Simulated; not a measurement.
Levels about the gap of amorphous Si$_{24}$O$_{12}$C$_{12}$N$_{20}$H$_{8}$ (76 atoms in a cell of 937 Å³, 2.30 g/cm³; zone centre alone, so wide bands show as single levels with stretches between that a denser mesh fills), at the geometry that PBE relaxed, where it gives -0.5 GPa on a denser mesh. The participation number counts the atoms over which a state spreads; weights are charges in smoothed Voronoi cells. The levels come from a single point, so bond lengths are those of that geometry. Method of the levels: PBE, scalar-relativistic without spin-orbit coupling. Sampling: the zone centre alone; Fermi-Dirac width 0.02 eV; no spin polarisation.

A CHGNet melt-quench gave the starting glass, which DFT then relaxed. O and N atoms were pushed apart under 1.9 Å during the dynamics, to hinder bonds among them. The hot cell started wider than the set density and was brought back towards it in steps. It is the lowest in DFT energy of 2 quenches. It is a model cell: composition and starting density were chosen by hand, and all elements were melted together. No dispersion term was used. Its density started from a set value of 2.30 and ended at 2.30 g/cm³. The quench (nominally 710 K/ps over its main leg) was far faster than any real one, so the model tends to hold more defects than a real film. A cell of this size samples the disorder only roughly. The volume was held where the preparation left it and the shape relaxed, at a PBE pressure of -0.5 GPa (tension). Stress components on the final sampling reach 0.6 GPa. On a 2×2×2 Γ-centred mesh force components of up to 0.17 eV/Å stay, since the relaxation ran on the zone centre alone.

| E - E(highest filled), eV | filling | participation number | largest on | weight N | weight Si | weight C | weight H |
|---|---|---|---|---|---|---|---|
| -1.37 | filled | 14.5 | N, 3 neighbours | 0.61 | 0.15 | 0.16 | 0.03 |
| -1.07 | filled | 15.3 | N, 3 neighbours | 0.45 | 0.28 | 0.14 | 0.05 |
| -0.71 | filled | 9.5 | N, 2 neighbours | 0.47 | 0.24 | 0.18 | 0.04 |
| -0.65 | filled | 19.4 | Si, 2 neighbours | 0.36 | 0.34 | 0.16 | 0.04 |
| -0.43 | filled | 9.3 | Si, 3 neighbours | 0.26 | 0.50 | 0.11 | 0.08 |
| -0.41 | filled | 6.4 | N, 2 neighbours | 0.46 | 0.24 | 0.23 | 0.03 |
| 0.00 | filled | 7.3 | N, 2 neighbours | 0.39 | 0.20 | 0.29 | 0.03 |
| 0.77 | empty | 15.9 | C, 3 neighbours | 0.27 | 0.27 | 0.37 | 0.06 |
| 0.86 | empty | 12.0 | C, 3 neighbours | 0.26 | 0.17 | 0.51 | 0.03 |
| 1.01 | empty | 13.9 | Si, 3 neighbours | 0.15 | 0.38 | 0.31 | 0.12 |
| 1.38 | empty | 8.0 | C, 2 neighbours | 0.29 | 0.23 | 0.36 | 0.06 |
| 1.71 | empty | 6.5 | C, 2 neighbours | 0.33 | 0.16 | 0.44 | 0.03 |
| 2.19 | empty | 22.9 | Si, 4 neighbours | 0.27 | 0.49 | 0.10 | 0.09 |
| 2.25 | empty | 21.4 | Si, 4 neighbours | 0.22 | 0.53 | 0.09 | 0.10 |

Most localised among these is the filled level at -0.41 eV, on a N atom, which has 2 neighbours (C 1.33 Å, Si 1.68 Å).
